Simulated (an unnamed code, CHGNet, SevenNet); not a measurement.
## ZnSnP2 (model structure, started from the chalcopyrite type, I-42d, No. 122, 8 atoms in the cell): properties by level of theory

| level (code) | lattice parameter a (Å) | lattice parameter c (Å) |
|---|---|---|
| CHGNet 0.3.0 | 5.679 | 11.515 |
| CHGNet-r²SCAN | 5.639 | 11.379 |
| SevenNet-0 | 5.715 | 11.414 |
| PBEsol (unnamed code) | 5.621 | 11.283 |
| r²SCAN (unnamed code) | 5.651 | 11.327 |

The unnamed code's density-functional and Hartree–Fock values are scalar-relativistic unless marked +SOC, with PAW data made under PBE.

Static lattice: no zero-point or thermal effects.

A model structure was made by putting elements into a prototype or built by hand; it is no filed structure, need not be a known phase, and can be a saddle point held by its symmetry.

The unnamed code is a program for electronic structure.
